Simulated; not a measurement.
The reference is BP in the zinc blende structure (space group F-43m, No. 216; a = 4.520 Å). Axes: x, y, z lie along the cube axes.

Perturbation: the cell is compressed by 1.63 % along z with no lateral relaxation; the atoms relax in the strained cell.

Levels (PAW): PBEsol (420 eV, no spin-orbit coupling); r2SCAN (500 eV, no spin-orbit coupling); HSE06 (420 eV, scalar-relativistic without spin-orbit coupling).

At the geometry relaxed with PBEsol, these levels gave the following band gaps, in shuffled order: (a) 0.84 eV, (b) 1.11 eV, (c) 1.66 eV.

**Question.** Match each gap to its level.

**Answer.** (a) PBEsol; (b) r2SCAN; (c) HSE06.

Single points use the geometry relaxed with PBEsol. HSE06 gaps are upper bounds (no full band path). No phonon test of stability was made.
